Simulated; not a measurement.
A 54-atom cell of Ru on the W site in bcc W, charge 0, off equilibrium (a step of a relaxation). All values below come from PBE, PAW (plane waves to 420 eV). 4×4×4 shifted k-points, no spin polarisation. The relaxation began from host sites. No random moves were made, so the site's symmetry is held.

```
54
Lattice="9.553 0.000 0.000 0.000 9.553 0.000 0.000 0.000 9.553" Properties=species:S:1:pos:R:3 pbc="T T T"
Ru     0.000     0.000     0.000
W      1.592     1.592     1.592
W      0.000     0.000     3.184
W      1.592     1.592     4.776
W      0.000     0.000     6.369
W      1.592     1.592     7.961
W      0.000     3.184     0.000
W      1.592     4.776     1.592
W      0.000     3.184     3.184
W      1.592     4.776     4.776
W      0.000     3.184     6.369
W      1.592     4.776     7.961
W      0.000     6.369     0.000
W      1.592     7.961     1.592
W      0.000     6.369     3.184
W      1.592     7.961     4.776
W      0.000     6.369     6.369
W      1.592     7.961     7.961
W      3.184     0.000     0.000
W      4.776     1.592     1.592
W      3.184     0.000     3.184
W      4.776     1.592     4.776
W      3.184     0.000     6.369
W      4.776     1.592     7.961
W      3.184     3.184     0.000
W      4.776     4.776     1.592
W      3.184     3.184     3.184
W      4.776     4.776     4.776
W      3.184     3.184     6.369
W      4.776     4.776     7.961
W      3.184     6.369     0.000
W      4.776     7.961     1.592
W      3.184     6.369     3.184
W      4.776     7.961     4.776
W      3.184     6.369     6.369
W      4.776     7.961     7.961
W      6.369     0.000     0.000
W      7.961     1.592     1.592
W      6.369     0.000     3.184
W      7.961     1.592     4.776
W      6.369     0.000     6.369
W      7.961     1.592     7.961
W      6.369     3.184     0.000
W      7.961     4.776     1.592
W      6.369     3.184     3.184
W      7.961     4.776     4.776
W      6.369     3.184     6.369
W      7.961     4.776     7.961
W      6.369     6.369     0.000
W      7.961     7.961     1.592
W      6.369     6.369     3.184
W      7.961     7.961     4.776
W      6.369     6.369     6.369
W      7.961     7.961     7.961
```

Question: Which atoms (counted from 1) feel the largest forces, and how much energy is released by the end of this relaxation?

Answer: 
```tsv
atom	Fx	Fy	Fz	size (eV/Å)
W3	0.00	0.00	-0.36	0.36
W5	0.00	0.00	0.36	0.36
W7	0.00	-0.36	0.00	0.36
W13	0.00	0.36	0.00	0.36
W19	-0.36	0.00	0.00	0.36
W37	0.36	0.00	0.00	0.36
```
Relaxation lowers the energy by 0.037 eV.
